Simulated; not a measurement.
ZnS (F-43m), r2SCAN with spin-orbit coupling, rigid bands. Band gap 2.77 eV, N_c = 2.31e18 cm⁻³ and N_v = 5.16e19 cm⁻³ at 300 K, conductivity masses of 0.208 mₑ (electrons) and 0.849 mₑ (holes). Take k_BT = 0.02585 eV.

Problem. Find the intrinsic carrier density and the intrinsic Fermi level.

Solution. n_i = √(N_c N_v) exp(−E_g/2k_BT) = 1.09e19 × exp(−53.57) = 5.9e-5 cm⁻³. The level lies (k_BT/2) ln(N_v/N_c) = 40 meV from mid-gap (positive towards the conduction band). Each 0.1 eV added to the gap lowers n_i by a factor of 6.9.

Problem. What thermal injection velocity √(2k_BT/πm) limits a ballistic channel?

Solution. 1.18e7 cm/s for electrons and 5.84e6 cm/s for holes, a ratio of √(m_h/m_e) = 2.02, for dilute carriers.

Problem. A film of it is 5 nm thick. Estimate the confinement energies in an infinite well.

Solution. ħ²π²/(2m t²) = 0.376 eV·nm²/(m/mₑ × t²) gives 72.3 meV for electrons and 17.7 meV for holes, so the gap would widen to about 2.86 eV. Finite barriers and nonparabolic bands lower this, and with several valleys or bands the heaviest mass along the normal sets the lowest level, not this average.

Rigid bands with the computed gap; masses take one relaxation time for all states. Geometry: cell and atoms relaxed with PBEsol.
